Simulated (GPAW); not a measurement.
Convergence test for InAgTe₂ (I-42d, 8 atoms in the cell)

```
CELL_PARAMETERS angstrom
     -3.22256     3.22256     6.37374
      3.22256    -3.22256     6.37374
      3.22256     3.22256    -6.37374
ATOMIC_POSITIONS crystal
  In 0.50000 0.50000 0.00000
  In 0.25000 0.75000 0.50000
  Ag 0.00000 0.00000 0.00000
  Ag 0.75000 0.25000 0.50000
  Te 0.37500 0.37135 0.49635
  Te 0.62865 0.12500 0.00365
  Te 0.87500 0.87865 0.50365
  Te 0.12135 0.62500 0.99635
```

Method: PBE, GPAW PAW datasets PBE (gpaw-data 1.0.1) (plane waves; GPAW).

The starting cell comes from a database of computed structures (which also holds hypothetical and non-ambient phases and stackings), without a prior relaxation at this level. Its lattice was rescaled by a random factor within 2.5 % of one. The run gives no clean gap (levels at the Fermi energy touch, overlap or are partly filled at this smearing), which alone does not show that the compound is a metal.

Held fixed: mode = pw; ecut = 600 eV; xc = PBE; mesh shift (steps) = 0 0 0; occupations.name = methfessel-paxton; occupations.width = 0.136 eV; occupations.order = 1; symmetry.symmorphic = false; symmetry.tolerance = 0.0005; maxiter = 100.

One setting was refined from run 1 to run 9; energies are per atom, relative to the last run. Self-consistency was judged by energy, density and eigenstates, not by forces, so the scatter of the largest force in the later runs, where energy and pressure have settled, is probably leftover self-consistency error and not an effect of the mesh.

```csv
run,ΔF (meV/atom),pressure (GPa),largest force (eV/Å),k-points,plane waves
1,303.8,3.41,0.098,1,4419
2,31.5,2.22,0.078,4,8844
3,5.4,2.17,0.135,6,8850
4,1.23,2.18,0.152,13,8866
5,0.36,2.18,0.148,18,8854
6,0.13,2.18,0.141,30,8865
7,0.05,2.18,0.142,40,8862
8,0.02,2.18,0.154,59,8866
9,0.00,2.19,0.157,102,8858
```

Problem. The k-points column counts the symmetry-distinct points of Γ-centred n × n × n meshes. Which meshes were run?

Solution. kpts went over 1 1 1, 2 2 2, 3 3 3, 4 4 4, 5 5 5, 6 6 6, 7 7 7, 8 8 8, 10 10 10 (run 5 also had fewer empty bands than the others).
